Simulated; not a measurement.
BiOF, pressure series

Consider BiOF (space group P4/nmm, No. 129; a = 3.737 Å, c = 6.163 Å).

Cell and atoms are relaxed at each pressure.

Computed with plane-wave PAW DFT at the PBEsol level (unnamed code 420 eV), no spin-orbit coupling.

Notes on the quantities. enthalpy: H = E + PV relative to the base's energy.

```json
[
 {"variant": "base", "lattice parameter a": "373.7 pm", "width of the top valence band": "1.04 eV", "enthalpy": "–"},
 {"variant": "pressure −2 GPa", "lattice parameter a": "375.8 pm", "width of the top valence band": "1.07 eV", "enthalpy": "-0.18 eV/atom"},
 {"variant": "pressure −1 GPa", "lattice parameter a": "374.7 pm", "width of the top valence band": "1.08 eV", "enthalpy": "-0.09 eV/atom"},
 {"variant": "pressure 0.7 GPa", "lattice parameter a": "372.9 pm", "width of the top valence band": "1.04 eV", "enthalpy": "+0.06 eV/atom"},
 {"variant": "pressure 1.5 GPa", "lattice parameter a": "372.1 pm", "width of the top valence band": "1.05 eV", "enthalpy": "+0.13 eV/atom"},
 {"variant": "pressure 3 GPa", "lattice parameter a": "370.6 pm", "width of the top valence band": "1.05 eV", "enthalpy": "+0.26 eV/atom"},
 {"variant": "pressure 5 GPa", "lattice parameter a": "368.7 pm", "width of the top valence band": "1.06 eV", "enthalpy": "+0.44 eV/atom"},
 {"variant": "pressure 10 GPa", "lattice parameter a": "364.5 pm", "width of the top valence band": "1.08 eV", "enthalpy": "+0.86 eV/atom"}
]
```

Spin-orbit coupling, missing from the scalar runs, can matter with Bi. The levels and masses belong to the bands next to the band gap. Load acts through the strain it causes; cell and atoms are relaxed under it. Whether these cells are dynamically stable was not tested. No other phases were tried under pressure.
